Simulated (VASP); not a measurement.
## InAs: energy against strain

InAs (zinc blende, F-43m, 29.587 Å³/atom and stress up to 0.07 GPa in the relaxed cell, cube axes along x, y and z) under an equal strain ε along x and y, with z held. PBE in VASP (plane waves, PAW), 480 eV, 10×10×10 Γ-centred mesh, Methfessel-Paxton smearing 0.10 eV; ions are relaxed, or left where forces stay under 0.02 eV/Å, within the symmetry of each cell. Against the start cell, which lies near the measured one, the relaxed cell differs by 6.4 % in volume; the values below rest on it.

Here s stands for strain and y for E less E0.

| strain (%) | E less E0 (meV/atom) |
|---|---|
| -3.00 | ? |
| -1.50 | 5.18 |
| -1.00 | 2.39 |
| -0.50 | 0.67 |
| 0.00 | 0.00 |
| 0.50 | 0.33 |
| 1.00 | 1.63 |
| 1.50 | 3.86 |

Problem. Fit y against s with a parabola, and predict the withheld value at s = -3.00.

Solution. Least squares gives y = -0.001 - 0.4157·s + 2.0095·s². Residuals (row less fit): 0.036, -0.034, -0.039, 0.001, 0.036, 0.037, -0.037; standard error 0.045 (degrees of freedom: 4). Twice the quadratic coefficient over the volume, 2 × 2.0095 meV × 10⁴ × 0.1602 / 29.587 Å³, is the elastic constants 2(C11 + C12) = 218 ± 2 GPa (± standard error of the fit, which holds the terms cut off). At the withheld row, y = -0.001 - 0.4157 × (-3.0) + 2.0095 × (-3.0)² = 19.332 meV/atom. The calculation gives 20.48 meV/atom, 1.148 meV/atom above the prediction (5.6 % of the range of y in the table). The row lies outside the fitted rows, so this is an extrapolation. From the scatter of the fitted rows alone, a prediction at this place has a standard error of 0.172 meV/atom, so the miss is 6.7 times that.

A polynomial of degree 3 through the 12 other runs of the series gives 20.46 there, so most of the miss is curvature that the fit leaves out. This level leaves no gap over 0.05 eV at strain -3.00, -1.50, -1.00, -0.50, 0.00, 0.50, 1.00 %. Rows are the converged runs of the series near zero and its far end; series whose fitted rows scatter by over a few per cent of the range, as at a crossing or softening among them, aren't shown in this form, nor equations of state whose B0' disagrees with the runs' pressures. Most that stay on the fit to the last digits aren't either.
